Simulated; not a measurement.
We consider AlB2-type AlB₂, described by revPBE (PAW).

Numerical settings: plane-wave cutoff 520 eV, 18×18×12 k mesh (along the axes of the cell as run), Fermi–Dirac smearing 0.1 eV, perturbation theory, scalar-relativistic PAW data made under PBE.

Computed at the level's own relaxed cell.

Harmonic phonon frequencies (cm⁻¹; i marks an imaginary mode):

```csv
q point,frequencies
Γ,0 0 0 280 280 409 480 957 957
M,186 201 328 350 386 437 803 807 879
K,246 284 284 386 386 646 719 719 895
A,162 162 179 179 408 444 497 978 978
```

No imaginary mode appears at these points.
